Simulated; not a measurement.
Related cells compared by their size of the site moment on Ru.

Cell A: Ru (I4/mmm), 1 atom in the cell, a perfect crystal on lattice vectors that match the other cells'; this is a hypothetical body-centred tetragonal form built by hand, while ruthenium's stable form is hcp and non-magnetic, k-point mesh 14×14×33 on the run's own vectors.

Cell B: a slab of Ru (I4/mmm) cut along (001), 10 atoms, square cell of 3.24 Å (10.5 Å²), symmetry P4/nmm, 12.0 Å thick under 16 Å of vacuum, in-plane vectors held at the crystal's; planes from bottom to top: Ru × 10; all atoms within 0.5 Å of the crystal's sites, so no reconstruction; the host is a structure built by hand that this text hasn't matched to a measured one, k-point mesh 14×14×1.
```xyz
10
Lattice="3.2382 0.0000 0.0000 0.0000 3.2382 0.0000 0.0000 0.0000 28.3134" Properties=species:S:1:pos:R:3 pbc="T T T"
Ru     0.0000     0.0000     8.1609
Ru     1.6191     1.6191     9.3193
Ru     0.0000     0.0000    10.7186
Ru     1.6191     1.6191    12.1268
Ru     0.0000     0.0000    13.4683
Ru     1.6191     1.6191    14.8450
Ru     0.0000     0.0000    16.1866
Ru     1.6191     1.6191    17.5948
Ru     0.0000     0.0000    18.9941
Ru     1.6191     1.6191    20.1525
```

Computed with an electronic-structure code (plane waves, PAW), the program's default PAW set, cutoff 420 eV, 500 eV for r2SCAN. The structures are at rest with PBE, within the held lattices; other levels are single points on them. Neutral cells; Fermi-Dirac smearing of at most 0.10 eV in the solids, energies taken to zero width. The lattices are those relaxed with PBE, so at other levels the solids can be strained, which adds to the spread. Cells are local rest points, mostly with their start's symmetry. Spin states are those reached from ferromagnetic starting moments, not proven ground states. Values are for these cell sizes. A dispersion term ran beside these levels; it doesn't touch the electrons. Spin density integrated in a sphere around each atom; mean over the atoms, with the range where they differ.

### Question
What does r2SCAN give for the size of the site moment on Ru of each cell (μB)?

### Answer
```tsv
system	r2SCAN
A	0.87
B	0.81 (0.67 to 0.94)
```

With r2SCAN the value of A exceeds that of B by 0.06 μB.

### Question
How do the other levels compare?

### Answer
| system | PBE |
|---|---|
| A | 0.54 |
| B | 0.37 (0.03 to 0.57) |

With PBE the value of A exceeds that of B by 0.17 μB.

The program is a quantum-chemistry and plane-wave code.
